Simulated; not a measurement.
Start of a relaxation of (GaAs)13/(ZnSe)5 zinc blende (110) superlattice on GaAs (the substrate's cell is 0.1 % off cubic on its mesh, so the two in-plane strains differ):

```yaml
crystal:
  lattice:
    - [4.06417, 0.00000, 0.00000]
    - [0.00000, 5.74176, 0.00000]
    - [0.00000, 0.00000, 36.54748]
  atoms:
    - { symbol: Ga, position: [0.00000, 0.00000, 0.00000] }
    - { symbol: As, position: [0.50000, 0.25000, 0.00000] }
    - { symbol: Ga, position: [0.50000, 0.50000, 0.05560] }
    - { symbol: As, position: [0.00000, 0.75000, 0.05560] }
    - { symbol: Ga, position: [0.00000, 0.00000, 0.11120] }
    - { symbol: As, position: [0.50000, 0.25000, 0.11120] }
    - { symbol: Ga, position: [0.50000, 0.50000, 0.16680] }
    - { symbol: As, position: [0.00000, 0.75000, 0.16680] }
    - { symbol: Ga, position: [0.00000, 0.00000, 0.22240] }
    - { symbol: As, position: [0.50000, 0.25000, 0.22240] }
    - { symbol: Ga, position: [0.50000, 0.50000, 0.27801] }
    - { symbol: As, position: [0.00000, 0.75000, 0.27801] }
    - { symbol: Ga, position: [0.00000, 0.00000, 0.33361] }
    - { symbol: As, position: [0.50000, 0.25000, 0.33361] }
    - { symbol: Ga, position: [0.50000, 0.50000, 0.38921] }
    - { symbol: As, position: [0.00000, 0.75000, 0.38921] }
    - { symbol: Ga, position: [0.00000, 0.00000, 0.44481] }
    - { symbol: As, position: [0.50000, 0.25000, 0.44481] }
    - { symbol: Ga, position: [0.50000, 0.50000, 0.50041] }
    - { symbol: As, position: [0.00000, 0.75000, 0.50041] }
    - { symbol: Ga, position: [0.00000, 0.00000, 0.55601] }
    - { symbol: As, position: [0.50000, 0.25000, 0.55601] }
    - { symbol: Ga, position: [0.50000, 0.50000, 0.61161] }
    - { symbol: As, position: [0.00000, 0.75000, 0.61161] }
    - { symbol: Ga, position: [0.00000, 0.00000, 0.66721] }
    - { symbol: As, position: [0.50000, 0.25000, 0.66721] }
    - { symbol: Zn, position: [0.50000, 0.50000, 0.72273] }
    - { symbol: Se, position: [0.00000, 0.75000, 0.72273] }
    - { symbol: Zn, position: [0.00000, 0.00000, 0.77817] }
    - { symbol: Se, position: [0.50000, 0.25000, 0.77817] }
    - { symbol: Zn, position: [0.50000, 0.50000, 0.83361] }
    - { symbol: Se, position: [0.00000, 0.75000, 0.83361] }
    - { symbol: Zn, position: [0.00000, 0.00000, 0.88904] }
    - { symbol: Se, position: [0.50000, 0.25000, 0.88904] }
    - { symbol: Zn, position: [0.50000, 0.50000, 0.94448] }
    - { symbol: Se, position: [0.00000, 0.75000, 0.94448] }
```

Computed with PBE (plane waves to 420 eV, PAW). Scalar-relativistic, without spin–orbit coupling. Its k-point mesh 8×6×1, Fermi–Dirac width 0.01 eV.

Held fixed: cell quantities a, b, angles; free forces relaxed under 0.02 eV/Å.

Question: What does it relax into, and how much energy is released?

Answer: The energy falls by 0.080 eV, and the end has space group Pmm2, which the start had and the run cannot lower.

```yaml
crystal:
  lattice:
    - [4.06417, 0.00000, 0.00000]
    - [0.00000, 5.74176, 0.00000]
    - [0.00000, 0.00000, 36.55556]
  atoms:
    - { symbol: Ga, position: [0.00000, 0.00577, 0.00193] }
    - { symbol: As, position: [0.50000, 0.25043, 0.99953] }
    - { symbol: Ga, position: [0.50000, 0.49095, 0.05568] }
    - { symbol: As, position: [0.00000, 0.74137, 0.05566] }
    - { symbol: Ga, position: [0.00000, 0.99314, 0.11120] }
    - { symbol: As, position: [0.50000, 0.24316, 0.11144] }
    - { symbol: Ga, position: [0.50000, 0.49305, 0.16697] }
    - { symbol: As, position: [0.00000, 0.74299, 0.16681] }
    - { symbol: Ga, position: [0.00000, 0.99313, 0.22241] }
    - { symbol: As, position: [0.50000, 0.24304, 0.22251] }
    - { symbol: Ga, position: [0.50000, 0.49311, 0.27806] }
    - { symbol: As, position: [0.00000, 0.74305, 0.27801] }
    - { symbol: Ga, position: [0.00000, 0.99310, 0.33361] }
    - { symbol: As, position: [0.50000, 0.24303, 0.33361] }
    - { symbol: Ga, position: [0.50000, 0.49311, 0.38916] }
    - { symbol: As, position: [0.00000, 0.74305, 0.38920] }
    - { symbol: Ga, position: [0.00000, 0.99313, 0.44480] }
    - { symbol: As, position: [0.50000, 0.24304, 0.44471] }
    - { symbol: Ga, position: [0.50000, 0.49305, 0.50025] }
    - { symbol: As, position: [0.00000, 0.74299, 0.50040] }
    - { symbol: Ga, position: [0.00000, 0.99314, 0.55601] }
    - { symbol: As, position: [0.50000, 0.24316, 0.55577] }
    - { symbol: Ga, position: [0.50000, 0.49095, 0.61153] }
    - { symbol: As, position: [0.00000, 0.74137, 0.61155] }
    - { symbol: Ga, position: [0.00000, 0.00577, 0.66529] }
    - { symbol: As, position: [0.50000, 0.25043, 0.66769] }
    - { symbol: Zn, position: [0.50000, 0.50610, 0.72132] }
    - { symbol: Se, position: [0.00000, 0.76299, 0.72292] }
    - { symbol: Zn, position: [0.00000, 0.01933, 0.77829] }
    - { symbol: Se, position: [0.50000, 0.26787, 0.77832] }
    - { symbol: Zn, position: [0.50000, 0.51773, 0.83361] }
    - { symbol: Se, position: [0.00000, 0.76716, 0.83361] }
    - { symbol: Zn, position: [0.00000, 0.01933, 0.88893] }
    - { symbol: Se, position: [0.50000, 0.26787, 0.88890] }
    - { symbol: Zn, position: [0.50000, 0.50610, 0.94590] }
    - { symbol: Se, position: [0.00000, 0.76299, 0.94429] }
```
